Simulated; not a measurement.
Starting geometry of a relaxation of a model of amorphous Zr20O43Ga2, as a machine-learned potential (CHGNet) left it. It is a model cell: composition and starting density were chosen by hand, and all elements were melted together.

```
CELL_PARAMETERS angstrom
      9.40459     0.00000     0.00000
      0.00000     9.40459     0.00000
      0.00000     0.00000     9.40459
ATOMIC_POSITIONS crystal
  Zr 0.42928 0.85845 0.22460
  Zr 0.38038 0.52420 0.98156
  Zr 0.20043 0.26850 0.13257
  Zr 0.76969 0.54720 0.83759
  Zr 0.77072 0.81053 0.07048
  Zr 0.21328 0.12259 0.79646
  Zr 0.09142 0.93916 0.13435
  Zr 0.53246 0.15399 0.06548
  Zr 0.42941 0.11744 0.48196
  Zr 0.85685 0.20612 0.89163
  Zr 0.29666 0.81945 0.62395
  Zr 0.77021 0.99817 0.39577
  Zr 0.48955 0.55503 0.63788
  Zr 0.04856 0.22094 0.45315
  Zr 0.61831 0.95622 0.77433
  Zr 0.44931 0.44041 0.31653
  Zr 0.83208 0.42050 0.18123
  Zr 0.94363 0.84416 0.68778
  Zr 0.10482 0.46966 0.74589
  Zr 0.12733 0.60120 0.36133
  O  0.90626 0.41610 0.95715
  O  0.63735 0.08901 0.56961
  O  0.75079 0.59800 0.05724
  O  0.34704 0.24775 0.31253
  O  0.10963 0.74491 0.53388
  O  0.14663 0.91524 0.75715
  O  0.03330 0.36758 0.24683
  O  0.40225 0.01615 0.70819
  O  0.36744 0.59956 0.45356
  O  0.26624 0.49314 0.20529
  O  0.43557 0.69486 0.08594
  O  0.97545 0.82556 0.99316
  O  0.65322 0.79945 0.28513
  O  0.75517 0.23020 0.09823
  O  0.23331 0.16875 0.57020
  O  0.84144 0.01449 0.78165
  O  0.56432 0.06531 0.28649
  O  0.36639 0.91314 0.43706
  O  0.49154 0.37516 0.10327
  O  0.10843 0.11490 0.27436
  O  0.19777 0.78294 0.24057
  O  0.10783 0.43791 0.52319
  O  0.82036 0.25170 0.40609
  O  0.70080 0.55343 0.58526
  O  0.04462 0.25539 0.74259
  O  0.34647 0.20974 0.94199
  O  0.88360 0.94655 0.21803
  O  0.50817 0.34255 0.52755
  O  0.18632 0.42641 0.95038
  O  0.78445 0.34188 0.72950
  O  0.91567 0.61205 0.31337
  O  0.62747 0.15635 0.87012
  O  0.32729 0.01235 0.11792
  O  0.96102 0.62397 0.74982
  O  0.29157 0.60057 0.75589
  O  0.50602 0.76853 0.67187
  O  0.95647 0.03262 0.51880
  O  0.54945 0.49792 0.84063
  O  0.59557 0.93339 0.01263
  O  0.07131 0.12957 0.99106
  O  0.66078 0.49232 0.31007
  O  0.79150 0.81978 0.52502
  O  0.74375 0.77260 0.83051
  Ga 0.74406 0.65642 0.41108
  Ga 0.70487 0.29962 0.55855
```

Level of theory: PBE, scalar-relativistic without spin-orbit coupling (plane waves to 420 eV, PAW). Sampling: the zone centre alone; Fermi-Dirac width 0.02 eV; no spin polarisation. The cell may change its volume and shape.

Neighbours within Zr-Zr 3.41 Å, Zr-O 2.70 Å, Zr-Ga 3.05 Å, O-O 1.58 Å, O-Ga 2.26 Å, Ga-Ga 2.68 Å count as bonded. Two cations that share two anions don't count as bonded, nor two that share one unless they lie closer than Zr-Zr 3.32 Å, Zr-Ga 2.96 Å, Ga-Ga 2.61 Å.

Q: What does the relaxation do?

A: The energy falls by 29 meV/atom in 38 steps, and the largest force component goes from 0.46 to 0.016 eV/Å. Self-consistency was reached. The volume changes by -0.9 %, to 824.5 Å³ (the energy change holds a step of up to some meV/atom where a fresh plane-wave basis is taken at the new cell). Stress components of up to 0.0 GPa stay. Mean coordination at one set of cut-offs (metal atoms count anions alone where O, N, F or Cl are present): Zr 6.60 to 6.60, O 3.28 to 3.28, Ga 4.50 to 4.50.

Q: Which 6 atoms move most, and how (Å, apart from the cell's own change and a common shift)?

A: 
```
atom     dx     dy     dz
----  -----  -----  -----
O53   -0.35  -1.28  -0.31
O41   -1.02  -0.20   0.12
O31    0.22  -0.44   0.71
O46    0.02  -0.67   0.53
O49    0.41  -0.60  -0.31
Ga65   0.04   0.68  -0.36
```
